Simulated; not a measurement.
**Response to strain in PbTe**

Base system: PbTe in the rock salt structure (space group Fm-3m, No. 225; a = 6.5343 Å). Axes: x, y, z lie along the cube axes.

Strains are applied to the cell and any free atomic positions relax; under biaxial strain the out-of-plane vector relaxes too.

Level of theory: r2SCAN, PAW, cutoff 500 eV, no SOC.

Notes on the quantities. pressure: mean of the normal stresses, compression positive.

| variant | band gap | ratio −ε⊥/ε∥ | pressure |
|---|---|---|---|
| base | 1.09 eV | – | 0.00 GPa |
| biaxial strain −2.50 %, plane normal [111], relaxed out of plane | 0.62 eV | 1.02 | 1.11 GPa |
| biaxial strain −2.08 %, plane normal [111], relaxed out of plane | 0.71 eV | 1.02 | 0.91 GPa |
| biaxial strain −1.67 %, plane normal [111], relaxed out of plane | (withheld) | 1.02 | (withheld) |
| biaxial strain −1.25 %, plane normal [111], relaxed out of plane | 0.88 eV | 1.02 | 0.54 GPa |
| biaxial strain −0.83 %, plane normal [111], relaxed out of plane | 0.96 eV | 1.04 | 0.35 GPa |
| biaxial strain −0.42 %, plane normal [111], relaxed out of plane | 1.02 eV | – | 0.18 GPa |

Task: Some entries are withheld; estimate them.

Result: 
- biaxial strain −1.67 %, plane normal [111], relaxed out of plane, band gap: 0.80 eV
- biaxial strain −1.67 %, plane normal [111], relaxed out of plane, pressure: 0.73 GPa

With Pb and Te present, leaving out spin-orbit coupling can change the band edges. No phonon test of stability was made.
